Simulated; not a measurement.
A periodic model of amorphous Ta₂₄B₈O₁₆:

```xyz
48
Lattice="8.5397 0.0000 0.0000 0.0000 8.5397 0.0000 0.0000 0.0000 8.5397" Properties=species:S:1:pos:R:3 pbc="T T T"
Ta     3.0529     7.3797     8.0120
Ta     1.8639     0.4875     1.4984
Ta     4.3410     8.3997     2.5350
Ta     8.3002     4.3426     2.9914
Ta     0.8896     0.8359     4.1151
Ta     1.5825     6.7913     5.6988
Ta     3.5755     2.9820     2.4324
Ta     7.1276     1.7635     7.1468
Ta     4.2890     6.0002     4.0449
Ta     7.5529     4.9829     0.1698
Ta     6.8615     6.7582     2.6788
Ta     6.3603     4.9633     5.6010
Ta     3.2825     3.3054     6.0919
Ta     1.4408     3.3063     0.2403
Ta     3.9202     1.6778     8.3536
Ta     7.2525     1.2816     1.9238
Ta     4.3061     4.7876     0.0493
Ta     5.8054     7.6724     8.4664
Ta     1.8461     5.8664     1.6197
Ta     0.0368     7.6375     8.3346
Ta     0.4627     4.1184     6.2110
Ta     7.1974     7.7083     5.7144
Ta     1.4218     1.0639     6.8651
Ta     3.9891     0.1457     5.7020
B      8.3040     5.8582     4.7969
B      2.4477     5.1198     7.2238
B      5.0695     6.8200     6.3408
B      2.2578     7.3011     3.4921
B      1.0270     5.6579     7.9307
B      3.7272     5.7737     6.3115
B      0.8201     6.3732     3.5753
B      0.2321     1.3168     0.2382
O      7.5874     8.4545     3.6133
O      3.7299     5.0876     2.1184
O      1.4724     2.5757     5.2634
O      7.2571     3.0839     5.7104
O      5.3190     1.5210     2.8855
O      5.9411     1.1873     0.1603
O      1.6314     3.7240     2.3561
O      4.8885     3.1376     1.0397
O      4.8542     1.9032     6.3443
O      5.9845     4.2013     7.5173
O      5.8900     5.8997     0.9514
O      3.8952     3.7407     4.2402
O      8.1777     2.2811     3.4278
O      6.1701     4.8910     3.4812
O      2.7562     1.3543     3.3715
O      7.4564     3.3806     1.3891
```

Calculation: PBE, scalar-relativistic without spin-orbit coupling (plane waves to 420 eV, PAW). The usual formal charges (B as +3) leave 112 electrons over, and the levels run on through the Fermi energy without a real gap: the model is metallic.

A CHGNet melt-quench gave the starting glass, which DFT then relaxed. O atoms were pushed apart under 1.9 Å during the dynamics, to hinder bonds among them. The hot cell started wider than the set density and was brought back towards it in steps. It is the lowest in DFT energy of 2 quenches. It is a model cell: composition and starting density were chosen by hand, and all elements were melted together. No dispersion term was used. Its density started from a set value of 13.76 and ended at 12.49 g/cm³. The quench (nominally 300 K/ps over its main leg) was far faster than any real one, so the model tends to hold more defects than a real film. A cell of this size samples the disorder only roughly. The volume was free in the relaxation, at fixed shape. Stress components on the final sampling reach 1.9 GPa. On a 2×2×2 Γ-centred mesh force components of up to 0.30 eV/Å stay, since the relaxation ran on one k-point at (1/4, 1/4, 1/4).

Cut-offs for bonds: Ta-Ta 3.12 Å, Ta-B 2.49 Å, Ta-O 2.52 Å, B-B 1.97 Å, B-O 1.80 Å, O-O 1.58 Å. Two Ta or B atoms that share two O atoms don't count as bonded, nor two that share one unless they lie closer than Ta-Ta 3.04 Å, Ta-B 2.42 Å, B-B 1.80 Å.

**Question.** Give the coordination numbers, mean bond lengths and angles.

**Answer.** 
The mean coordination of Ta by O is 2.38 (3 with 0, 5 with 1, 4 with 2, 7 with 3, 3 with 4, 1 with 5, 1 with 6); 133 close contacts or bonds to Ta or B besides and the mean coordination of B by O is 0.00 (8 with 0); 43 close contacts or bonds to Ta or B besides. The mean coordination of O is 3.56 (7 with 3, 9 with 4) and the mean Ta-Ta close contact is 2.934 Å (spread 0.096 Å, 50 counted). The mean Ta-O bond is 2.126 Å (spread 0.100 Å, 57 counted). The mean Ta-B close contact is 2.343 Å (spread 0.071 Å, 33 counted) and the mean B-B bond comes out as 1.698 Å (spread 0.012 Å, 5 counted). The bond angle at Ta is mean 97.7°, spread 33.0° and the bond angle at B is mean 101.8°, spread 29.2°. The bond angle at O is mean 107.6°, spread 21.1°.

**Question.** What Bader charges do the atoms carry, from a run on one k-point at (1/4, 1/4, 1/4)?

**Answer.** Means (range): Ta +1.20 e (+0.38 to +2.34), B -1.11 e (-1.59 to -0.70), O -1.24 e (-1.30 to -1.17).
```
atom  charge (e)
----  ----------
Ta1        +0.38
Ta2        +0.55
Ta3        +0.92
Ta4        +1.78
Ta5        +1.55
Ta6        +0.93
Ta7        +2.34
Ta8        +1.48
Ta9        +1.30
Ta10       +1.50
Ta11       +1.19
Ta12       +1.62
Ta13       +1.57
Ta14       +0.85
Ta15       +0.86
Ta16       +2.06
Ta17       +1.76
Ta18       +0.82
Ta19       +1.30
Ta20       +0.45
Ta21       +1.19
Ta22       +0.83
Ta23       +0.57
Ta24       +0.90
B25        -1.21
B26        -0.98
B27        -1.17
B28        -1.08
B29        -1.26
B30        -0.84
B31        -0.70
B32        -1.59
O33        -1.30
O34        -1.26
O35        -1.26
O36        -1.20
O37        -1.19
O38        -1.29
O39        -1.27
O40        -1.17
O41        -1.27
O42        -1.27
O43        -1.28
O44        -1.22
O45        -1.18
O46        -1.24
O47        -1.27
O48        -1.19
```
